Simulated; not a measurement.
Pressure series in ZnS

Take ZnS in the wurtzite structure (space group P6_3mc, No. 186; a = 3.7822 Å, c = 6.2077 Å) as the base.

Cell and atoms are relaxed at each pressure.

Method: PBEsol, no SOC.

Notes on the quantities. enthalpy: H = E + PV relative to the base's energy.

```csv
change,gap character,enthalpy,electron mass,shortest interatomic distance
base,direct at Γ,–,"0.16 mₑ along c, 0.18 mₑ across (at Γ)",4.383 bohr
pressure −2 GPa,direct at Γ,-0.24 eV/atom,"0.15 mₑ along c, 0.17 mₑ across (at Γ)",4.422 bohr
pressure −1 GPa,direct at Γ,-0.12 eV/atom,"0.15 mₑ along k, 0.18 mₑ across (at Γ)",4.401 bohr
pressure 0.9 GPa,direct at Γ,+0.11 eV/atom,"0.16 mₑ along c, 0.18 mₑ across (at Γ)",4.366 bohr
pressure 2.1 GPa,direct at Γ,+0.25 eV/atom,"0.16 mₑ along c, 0.19 mₑ across (at Γ)",4.346 bohr
pressure 4.5 GPa,direct at Γ,+0.53 eV/atom,"0.16 mₑ along c, 0.19 mₑ across (at Γ)",4.309 bohr
pressure 9 GPa,direct at Γ,+1.03 eV/atom,"0.17 mₑ along c, 0.20 mₑ across (at Γ)",4.250 bohr
pressure 15 GPa,direct at Γ,+1.67 eV/atom,"0.17 mₑ along c, 0.21 mₑ across (at Γ)",4.181 bohr
pressure 22.5 GPa,direct at Γ,+2.43 eV/atom,"0.17 mₑ along c, 0.23 mₑ across (at Γ)",4.110 bohr
pressure 30 GPa,"indirect, Γ → L–M (33 % along)",+3.16 eV/atom,–,4.049 bohr
```

Load acts through the strain it causes; cell and atoms are relaxed under it. Masses are band curvatures over ±0.01 Å⁻¹ around the edge. Along k means along the line from Γ to the band edge. No phonon test of stability was made. Tetrahedral semiconductors of this kind turn to denser phases somewhere between about 1 and 50 GPa; those were not computed, so compressed cells here can lie past the real transition.
